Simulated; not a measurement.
# PBE against r2SCAN: Ta, uniaxial strain ε_zz = +2.77 %

The parent structure is Ta in the bcc (W type) structure (space group Im-3m, No. 229; a = 3.321 Å; relaxed with 0.1 eV smearing). Axes: x, y, z lie along the cube axes.

(Cell as relaxed with PBE.)

Levels (PAW, earlier PAW set): PBE (420 eV, spin-orbit coupling left out); r2SCAN (500 eV, no spin-orbit coupling).

Each level relaxes its own structure.

| base | PBE | r2SCAN |
|---|---|---|
| volume per atom | 18.31 Å³ | 18.07 Å³ |
| lattice parameter a | 332.1 pm | 330.6 pm |
| band gap | zero | zero |

Perturbation: uniaxial strain ε_zz = +2.77 %, all other strain components held at zero; the atoms relax in the strained cell.

| quantity | PBE | r2SCAN |
|---|---|---|
| energy relative to the base (free energy F) | +11 meV/atom | (withheld) |
| stress (xx, yy, zz, yz, xz, xy; compression positive) | (-4.1, -4.1, -6.7, 0.0, 0.0, 0.0) GPa | (withheld) |

Question: Predict the r2SCAN column.

Answer: 
- energy relative to the base (free energy F), r2SCAN: +11 meV/atom
- stress (xx, yy, zz, yz, xz, xy; compression positive), r2SCAN: (-4.3, -4.3, -6.9, 0.0, 0.0, 0.0) GPa

The two agree on the energy relative to the base. Neither level is exact; r2SCAN is the comparison here, not a measurement.

Whether these cells are dynamically stable was not tested. All final runs are without spin polarisation.
